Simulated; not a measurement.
Data:

A slab with vacuum along the third vector:

```
CELL_PARAMETERS angstrom
      3.13025     0.00000     0.00000
      0.00000     5.01816     0.00000
      0.00000     0.00000    30.50000
ATOMIC_POSITIONS crystal
  Al 0.50000 0.02322 0.27165
  N  0.50000 0.37391 0.26440
  Al 0.00000 0.49022 0.28983
  N  0.00000 0.87197 0.29235
  Al 0.00000 0.99899 0.35318
  N  0.00000 0.37796 0.35192
  Al 0.50000 0.49406 0.38099
  N  0.50000 0.87698 0.38153
  Al 0.50000 0.99687 0.44100
  N  0.50000 0.37791 0.44073
  Al 0.00000 0.49611 0.47023
  N  0.00000 0.87781 0.47039
  Al 0.00000 0.99611 0.52977
  N  0.00000 0.37781 0.52961
  Al 0.50000 0.49687 0.55900
  N  0.50000 0.87791 0.55927
  Al 0.50000 0.99406 0.61901
  N  0.50000 0.37698 0.61847
  Al 0.00000 0.49899 0.64682
  N  0.00000 0.87796 0.64808
  Al 0.00000 0.99022 0.71017
  N  0.00000 0.37197 0.70765
  Al 0.50000 0.52322 0.72835
  N  0.50000 0.87391 0.73560
```

Model: 24-atom slab, Al12N12, 14.5 Å thick at the start, 8x5x1 mesh, Fermi-Dirac 0.025 eV, dipole correction, all atoms relaxed; symmetry of the start imposed; no spin, no spin-orbit, no U.

**Question.** What is the computed ionisation potential (bulk valence edge below the top vacuum level) (PBE)?

**Answer.** 6.01 eV

**Question.** Predict the surface energy (mean of both faces) from PBE.

**Answer.** 2.13 J/m^2

**Question.** Predict the electron affinity (the ionisation potential less the bulk band gap) from PBE.

**Answer.** 1.98 eV
